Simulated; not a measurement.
Take SrO in the rock salt structure (space group Fm-3m, No. 225; a = 5.122 Å) as the base. Axes: x, y, z lie along the cube axes.

The values are results of an electronic-structure code, PBEsol, PAW, cutoff 420 eV, spin-orbit coupling left out, not measurements.

One thing is altered: uniaxial strain ε_zz = +3.00 %, all other strain components held at zero; the atoms relax in the strained cell.

Problem. Predict the stress tensor and what it implies for the stiffness.

Solution. Stress of the strained cell less that of the base (GPa, compression positive):
```
  -1.37    0.00    0.00
   0.00   -1.37    0.00
   0.00    0.00   -4.54
```

Then −Δσ_ii/ε with ε = 0.0300 gives secant stiffness values (nonlinear terms included at this strain): C33 ≈ 151 GPa, C13 ≈ 46 GPa and C23 ≈ 46 GPa.

As a check, the harmonic strain energy −½ V₀ Δσ:ε is 7.1 meV/atom; the computed energy rise is 7.6 meV/atom.

No phonon test of stability was made.
